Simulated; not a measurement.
Start of a relaxation of (Al,Ge)(As,Ge) alloy cell Al3As3Ge2 (zinc blende start), prepared with a machine-learned potential:

```yaml
crystal:
  lattice:
    - [0.00000, 5.77570, 5.77570]
    - [5.77491, 0.00206, 5.77364]
    - [5.77491, 5.77364, 0.00206]
  atoms:
    - { symbol: Ge, position: [0.99876, 0.00124, 0.00124] }
    - { symbol: Al, position: [0.99502, 0.00027, 0.50027] }
    - { symbol: Al, position: [0.99502, 0.50027, 0.00027] }
    - { symbol: Ge, position: [0.99876, 0.50124, 0.50124] }
    - { symbol: Al, position: [0.50320, 0.99680, 0.99680] }
    - { symbol: Al, position: [0.50443, 0.00027, 0.50027] }
    - { symbol: Al, position: [0.50443, 0.50027, 0.00027] }
    - { symbol: Al, position: [0.50320, 0.49680, 0.49680] }
    - { symbol: As, position: [0.12954, 0.12675, 0.12675] }
    - { symbol: As, position: [0.12779, 0.12221, 0.62221] }
    - { symbol: As, position: [0.12779, 0.62221, 0.12221] }
    - { symbol: As, position: [0.12954, 0.62675, 0.62675] }
    - { symbol: As, position: [0.61695, 0.12675, 0.12675] }
    - { symbol: Ge, position: [0.62431, 0.12569, 0.62569] }
    - { symbol: Ge, position: [0.62431, 0.62569, 0.12569] }
    - { symbol: As, position: [0.61695, 0.62675, 0.62675] }
```

The numbers are results of PBE (plane waves to 420 eV, PAW), not measurements. No spin–orbit coupling. Its k-point mesh 4×4×4, Fermi–Dirac width 0.01 eV.

Held fixed: nothing of the cell; free forces relaxed under 0.03 eV/Å.

**Question.** What does it relax into, and how much energy is released?

**Answer.** The energy falls by 0.137 eV, and the end has space group Amm2, which the start had and the run cannot lower.

```yaml
crystal:
  lattice:
    - [0.00000, 5.78722, 5.78722]
    - [5.83293, 0.03211, 5.75511]
    - [5.83293, 5.75511, 0.03211]
  atoms:
    - { symbol: Ge, position: [0.99546, 0.00454, 0.00454] }
    - { symbol: Al, position: [0.98574, 0.00166, 0.50166] }
    - { symbol: Al, position: [0.98574, 0.50166, 0.00166] }
    - { symbol: Ge, position: [0.99546, 0.50454, 0.50454] }
    - { symbol: Al, position: [0.50554, 0.99446, 0.99446] }
    - { symbol: Al, position: [0.51093, 0.00166, 0.50166] }
    - { symbol: Al, position: [0.51093, 0.50166, 0.00166] }
    - { symbol: Al, position: [0.50554, 0.49446, 0.49446] }
    - { symbol: As, position: [0.13241, 0.12602, 0.12602] }
    - { symbol: As, position: [0.12994, 0.12006, 0.62006] }
    - { symbol: As, position: [0.12994, 0.62006, 0.12006] }
    - { symbol: As, position: [0.13241, 0.62602, 0.62602] }
    - { symbol: As, position: [0.61554, 0.12602, 0.12602] }
    - { symbol: Ge, position: [0.62444, 0.12556, 0.62556] }
    - { symbol: Ge, position: [0.62444, 0.62556, 0.12556] }
    - { symbol: As, position: [0.61554, 0.62602, 0.62602] }
```
